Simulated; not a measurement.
TlBr (Pm-3m), r2SCAN+D4 with spin-orbit coupling, rigid bands: N_c = 4.79e18 cm⁻³ at 300 K and an electron conductivity mass of 0.327 mₑ.

Q: For 1e16 electrons per cm³ at 300 K, place the Fermi level, estimate the Seebeck coefficient of a parabolic band with constant τ, and give mobility and conductivity for τ = 10 fs.

A: The level lies k_BT ln(N_c/n) = 0.160 eV below the conduction-band minimum. S ≈ −(k_B/e)[ln(N_c/n) + 5/2] = -747 μV/K, against -741 μV/K from the full bands (mean over directions). μ = eτ/m = 53.8 cm²/(V·s) and σ = neμ = 0.0862 S/cm. τ is assumed, not computed.

Band transport and this doping are assumed; polarons and phonon drag are left out. Geometry: cell and atoms relaxed with r2SCAN+D4.
